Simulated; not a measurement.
Start of a relaxation of TiSe2 on TiSe2 on TiSe2 on TiSe2 (TiSe2 octahedral (1T); facing atoms over hollows or bridges):

```yaml
crystal:
  lattice:
    - [3.48297, 0.00000, 0.00000]
    - [-1.74149, 3.01634, 0.00000]
    - [0.00000, 0.00000, 39.70000]
  atoms:
    - { symbol: Se, position: [0.66667, 0.33333, 0.22670] }
    - { symbol: Ti, position: [0.00000, 0.00000, 0.26574] }
    - { symbol: Se, position: [0.33333, 0.66667, 0.30479] }
    - { symbol: Se, position: [0.66667, 0.33333, 0.38287] }
    - { symbol: Ti, position: [0.33333, 0.66667, 0.42191] }
    - { symbol: Se, position: [0.00000, 0.00000, 0.46096] }
    - { symbol: Se, position: [0.66667, 0.33333, 0.53904] }
    - { symbol: Ti, position: [0.00000, 0.00000, 0.57809] }
    - { symbol: Se, position: [0.33333, 0.66667, 0.61713] }
    - { symbol: Se, position: [0.66667, 0.33333, 0.69521] }
    - { symbol: Ti, position: [0.33333, 0.66667, 0.73426] }
    - { symbol: Se, position: [0.00000, 0.00000, 0.77330] }
```

Calculation: PBE+D3(BJ) (plane waves to 420 eV, PAW). No spin–orbit coupling; the runs are not spin-polarised. Its k-point mesh 15×15×1, Fermi–Dirac width 0.05 eV. A dipole correction is on.

Held fixed: the whole cell; free forces relaxed under 0.012 eV/Å.

Problem. What does it relax into, and how much energy is released?

Solution. The energy falls by 0.026 eV, and the end has space group P3m1, which the start had and the run cannot lower; the largest move of an atom within the cell is 0.229 Å (Se10).

```yaml
crystal:
  lattice:
    - [3.48297, 0.00000, 0.00000]
    - [-1.74149, 3.01634, 0.00000]
    - [0.00000, 0.00000, 39.70000]
  atoms:
    - { symbol: Se, position: [0.66667, 0.33333, 0.23182] }
    - { symbol: Ti, position: [0.00000, 0.00000, 0.27140] }
    - { symbol: Se, position: [0.33333, 0.66667, 0.31049] }
    - { symbol: Se, position: [0.66667, 0.33333, 0.38452] }
    - { symbol: Ti, position: [0.33333, 0.66667, 0.42395] }
    - { symbol: Se, position: [0.00000, 0.00000, 0.46302] }
    - { symbol: Se, position: [0.66667, 0.33333, 0.53687] }
    - { symbol: Ti, position: [0.00000, 0.00000, 0.57626] }
    - { symbol: Se, position: [0.33333, 0.66667, 0.61536] }
    - { symbol: Se, position: [0.66667, 0.33333, 0.68944] }
    - { symbol: Ti, position: [0.33333, 0.66667, 0.72872] }
    - { symbol: Se, position: [0.00000, 0.00000, 0.76814] }
```
